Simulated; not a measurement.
## Bi2Te2Se (R-3m, No. 166, 5 atoms in the cell; start mp-29666)

The numbers are results of LDA (PAW), not measurements.

Settings: plane-wave cutoff 520 eV, 10×10×10 k mesh, Fermi–Dirac smearing 0.01 eV, scalar-relativistic PAW data made under PBE.

Cell (relaxed at this level):

Bi₂SeTe₂ is modelled in the trigonal space group R-3m, hexagonal axes (No. 166), Pearson symbol hR5. Conventional cell: a = b = 4.262 Å, c = 29.358 Å, α = β = 90.00°, γ = 120.00°. Bi on 6c is coordinated by 3 Te at 3.024 Å and 3 Se at 3.052 Å (octahedral). Te on 6c sees 3 Bi at 3.024 Å (trigonal pyramidal). Se on 3a is coordinated by 6 Bi at 3.052 Å (octahedral). (Neighbours: up to the widest gap in distance over summed covalent radii, below 1.35, at either atom; cation-cation and far metal-metal contacts left out.)
(The calculation used a cell of 5 atoms; values per cell refer to that cell.)

```
Item        Value
--------  -------
band gap  0.07 eV
```

Spin–orbit coupling is not included; in this topological insulator it inverts the band edges at Γ and leaves a gap of another character, so the 0.07 eV shouldn't be set against measured gaps.

Computed values are for the static lattice.

A start named mp-… is a Materials Project structure, which need not be a measured phase.
